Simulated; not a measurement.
**By hand: formation energy of CuI (wurtzite, P6₃mc) from the elements**

This concerns the formation energy of CuI (wurtzite, P6₃mc) from the elements. Reaction: I (Cmce) + Cu (fcc) → CuI (wurtzite). A negative value means that the right-hand side lies lower. The value is per atom of the solid.

CuI (wurtzite, P6₃mc), 4 atoms in the cell; this is a cell whose start was taken from, or built on, an entry of a structure database, and that this text hasn't matched to a measured one; spin state with PBE: run without spin. Conventional cell: a = b = 4.2043 Å, c = 6.9493 Å, α = β = 90.00°, γ = 120.00°.

Method: PAW, neutral cells at 0 K with nuclei at rest, on structures from PBE+D3(BJ). The program runs with its default PAW set. Other levels take these structures, unless marked own geometry. The lattices are those relaxed with PBE+D3(BJ), so at other levels the solids can be strained, which adds to the spread. A dispersion term (D3(BJ), or D4 for r2SCAN) was computed beside these levels and is taken off wherever the name lacks it. Spin-orbit coupling is left out. No Hubbard U is applied.

Total energies of the cells in eV, at zero smearing width. They compare only within one column; the weights balance every element.

```
cell            atoms  weight        r2SCAN  r2SCAN+D4 (own geometry)
--------------  -----  ------  ------------  ------------------------
CuI (wurtzite)      4      +2  -28319.27185              -28319.81554
I (Cmce)            4      −1  -30112.02365              -30112.56164
Cu (fcc)            1      −4   -6631.23756               -6631.43824
```

r2SCAN: 2 × (-28319.27185) − (-30112.02365) − 4 × (-6631.23756) = -1.570 eV; dividing by 8 atoms gives -0.20 eV/atom.

r2SCAN+D4 (own geometry): 2 × (-28319.81554) − (-30112.56164) − 4 × (-6631.43824) = -1.316 eV; dividing by 8 atoms gives -0.16 eV/atom.

What follows from the r2SCAN value: A formula unit of CuI has 2 atoms, so it forms with -0.1962 × 2 = -0.392 eV, or -37.8 kJ/mol at 96.485 kJ/mol per eV.
